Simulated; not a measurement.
Terminations of the (111)A surface of 3C silicon carbide (Si plane on top), measured from the surface 'H on every top atom'. Atoms come from or go to: Au: fcc Au, B: alpha boron, Bi: rhombohedral Bi, Br: ½ Br2(g), Ga: alpha gallium, Ge: germanium, H: ½ H2(g), I: ½ I2(g), In: tetragonal indium, Sn: beta tin. ΔE is the energy of forming the row's surface from that one (negative: more stable at these reservoirs); the vacuum level's shift is aligned on the shared bottom. No zero-point or thermal terms. These are constructed structures in small cells; real faces may alloy, dewet or reconstruct in larger ones, and not all known structures of the face are among them. Slabs of about 10 Å, Fermi-Dirac smearing of 0.025 eV. Bottom of the slabs: H caps. Relaxed from the named starts with such symmetry as they have, on meshes of like density; energies extrapolated to zero smearing; spin only where a row says so; no spin-orbit coupling, no U. Brackets mark spin-polarised runs, whose order is one that fits the cell. Where a second, spin-polarised start was run, the lower counts. A dash marks a value that is undefined for that row (no clear gap, or no work function of a gapped slab) or was not read reliably on its mesh.

Computed with PBE (plane waves to 420 eV, PAW).

```csv
surface,atoms added per 1x1,ΔE per 1x1 (eV),slab gap (eV),shift of the vacuum level (eV),work function (eV)
(√3x√3)R30° Bi adatom at T4,"+0.333 Bi, -1 H",0.72,1.66,-0.64,–
(√3x√3)R30° Au adatom at T4,"+0.333 Au, -1 H",…,–,-0.19,4.46
(√3x√3)R30° In adatom at H3,"-1 H, +0.333 In",1.13,0.95,-1.28,–
(√3x√3)R30° Ga adatom at T4,"+0.333 Ga, -1 H",0.91,1.71,-0.75,–
"(√3x√3)R30° Sn adatom at T4 [spin, 1.0 μB a cell]","-1 H, +0.333 Sn",0.94,–,-0.42,–
Br on every top atom,"+1 Br, -1 H",-0.14,–,0.03,4.03
H on every top atom,none,0.00,–,0.00,–
(√3x√3)R30° Bi adatom at H3,"+0.333 Bi, -1 H",0.83,1.39,-0.54,–
(√3x√3)R30° B adatom at T4,"+0.333 B, -1 H",1.21,–,0.24,–
"(√3x√3)R30° Ge adatom at H3 [spin start, no net moment]","+0.333 Ge, -1 H",…,–,-0.09,4.70
I on every top atom,"-1 H, +1 I",1.52,–,-1.55,–
"(√3x√3)R30° Ge adatom at T4 [spin, 1.0 μB a cell]","+0.333 Ge, -1 H",…,–,-0.10,–
```

**Question.** What belongs in the gaps?

**Answer.** 
- (√3x√3)R30° Au adatom at T4, ΔE per 1x1 (eV): 1.37
- (√3x√3)R30° Ge adatom at H3 [spin start, no net moment], ΔE per 1x1 (eV): 1.17
- (√3x√3)R30° Ge adatom at T4 [spin, 1.0 μB a cell], ΔE per 1x1 (eV): 1.00
